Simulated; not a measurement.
**Cr2As, response to strain**

The reference is Cr$_{2}$As (space group P4/nmm, No. 129; a = 3.4995 Å, c = 6.2210 Å; ferrimagnetic). Axes: x, y, z lie along a, b, c of the conventional cell.

Strains are applied to the cell and any free atomic positions relax; under biaxial strain the out-of-plane vector relaxes too.

The values are results of PBEsol (plane waves to 420 eV, PAW, scalar-relativistic without spin-orbit coupling), not measurements.

Candidates:
(a) biaxial strain +3.10 %, plane normal [001], relaxed out of plane
(b) biaxial strain −2.33 %, plane normal [001], relaxed out of plane
(c) isotropic strain −4.67 %

For the base:

* **Largest site moment**: 1.30 μB

Order them by largest site moment, highest first.

(a) biaxial strain +3.10 %, plane normal [001], relaxed out of plane (1.43 μB), (b) biaxial strain −2.33 %, plane normal [001], relaxed out of plane (1.18 μB), (c) isotropic strain −4.67 % (0.81 μB)

The magnetic state is the one reached from the starting moments; the real material's order can differ, and small cells can't hold many antiferromagnetic ones. Without a gap, meshes like the base's 13×13×8 leave anisotropic stresses uncertain by several tenths of a GPa, and small strain energies with them. Whether these cells are dynamically stable was not tested. Starting moments died away, wholly or in part, for the base; another magnetic solution may exist.

The program is a code for electronic structure.
